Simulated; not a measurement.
The parent structure is MgTe in the zinc blende structure (space group F-43m, No. 216; a = 6.509 Å). Axes: x, y, z lie along the cube axes.

The values are results of plane-wave PAW DFT at the PBE level (unnamed code 420 eV), no spin-orbit coupling, not measurements.

Strains are applied to the cell and any free atomic positions relax.

One change was made to it. Results:

The valence-band top at Γ (three highest levels, from the VBM) becomes 0.00, -0.11, -0.19 eV (base: 0.00, 0.00, 0.00 eV); the shortest interatomic distance decreases by 0.0082 Å (2.819 Å → 2.810 Å); the band gap shrinks by 0.114 eV to 2.21 eV; the energy rises by 2.2 meV/atom.

**Question.** Which change produced these results?
A. tensor shear ε_xy = +0.29 %
B. tensor shear ε_xy = +0.57 %
C. tensor shear ε_xy = +1.71 %
D. tensor shear ε_xy = +1.14 %
E. tensor shear ε_xy = +0.86 %

**Answer.** C, tensor shear ε_xy = +1.71 %. For comparison, the band gap in the other runs: tensor shear ε_xy = +0.29 % gives 2.31 eV; tensor shear ε_xy = +0.86 % gives 2.28 eV; tensor shear ε_xy = +1.14 % gives 2.26 eV; tensor shear ε_xy = +0.57 % gives 2.29 eV.

With Te present, leaving out spin-orbit coupling can change the band edges. Whether these cells are dynamically stable was not tested.
